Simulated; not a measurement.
Report: zincblende SiC (F-43m), biaxial stress in the (001) plane

Cell and atoms are relaxed with PBEsol to each stress (compression positive); bands and masses by r2SCAN with spin-orbit coupling, rigid bands (plane waves, PAW). Strains are changes of length against the unloaded cell.

```xyz
2
Lattice="0.0000 2.1784 2.1784 2.1784 0.0000 2.1784 2.1784 2.1784 0.0000" Properties=species:S:1:pos:R:3 pbc="T T T"
Si     0.0000     0.0000     0.0000
C      1.0892     1.0892     1.0892
```

```
stress (GPa)  strain [001] (%)  strain [100] (%)  gap (eV)  mₑ* [001]  mₑ* [100]  mₕ* [001]  mₕ* [100]
------------  ----------------  ----------------  --------  ---------  ---------  ---------  ---------
-20.00                   -4.23              5.58     0.841       0.58       0.27       0.43       0.61
-15.00                   -2.96              3.98     1.066       0.59       0.26       0.47       0.64
-10.00                   -1.84              2.53     1.289       0.61       0.25       0.56       0.68
-5.00                    -0.87              1.21     1.503       0.63       0.24       0.67       0.72
0                            0                 0     1.711       0.30       0.30       0.68       0.68
5.00                      0.78             -1.12     1.595       0.24       0.34       0.72       0.57
10.00                     1.48             -2.16     1.488       0.24       0.33       0.69       0.52
15.00                     2.12             -3.13     1.386       0.25       0.33       0.69       0.50
```

[001] is the normal of the loaded plane; [010] strains as [100]. Masses are conductivity masses at 300 K in electron masses.

**Question.** From the two loads next to zero, find the biaxial modulus and the ratio of out-of-plane to in-plane strain.

**Answer.** Between -5.00 and 5.00 GPa the strain along [100] changes by -2.33 % and that along [001] by 1.65 %. The modulus is 10.00/0.0233 = 430 GPa and the ratio of the strains -0.71 (PBEsol, atoms relaxed). For a cubic (001) plane the ratio is −2C₁₂/C₁₁ and the modulus C₁₁ + C₁₂ − 2C₁₂²/C₁₁, which gives C₁₁ ≈ 390 GPa and C₁₂ ≈ 138 GPa.

**Question.** Is the response still linear at the largest tension?

**Answer.** The modulus predicts 4.66 % at -20.00 GPa; the table has 5.58 %, so the crystal is softer there.

**Question.** How fast does the gap move on either side of zero load?

**Answer.** Under tension, (1.503 − 1.711) eV over -5.00 GPa = 42 meV/GPa, or about -17 eV per unit strain; under compression, (1.595 − 1.711) eV over 5.00 GPa = -23 meV/GPa, or about 10 eV per unit strain. The two slopes part by 65 meV/GPa; gaps are resolved to about 0.01 eV, which allows 4 meV/GPa, so they differ, even in sign: the gap has a turning point near zero load.

**Question.** Take the carrier density and the relaxation time as fixed, so that ρ ∝ m*. What gauge factor (Δρ/ρ)/ε follows for current along [100] at the loads next to zero?

**Answer.** electrons at -5.00 GPa: (0.24/0.30 − 1)/0.0121 ≈ -17; electrons at 5.00 GPa: (0.34/0.30 − 1)/-0.0112 ≈ -12; holes at 5.00 GPa: (0.57/0.68 − 1)/-0.0112 ≈ 14. These are means over a finite load; the small-strain gauge factor differs, most where the load has already emptied the upper valleys or bands. Carriers and loads whose mass moves by under 12 % aren't resolved and aren't listed. The change of shape, which adds a term of order 1 to 2, and that of the scattering between valleys or bands are left out.

Masses are those of dilute carriers in rigid bands with one relaxation time, without polarons. Third decimals of gaps are kept for the arithmetic. Every relaxation keeps the zincblende phase (space group I-4m2 under this load), so a transition, a distortion that breaks the symmetry or fracture can't show.
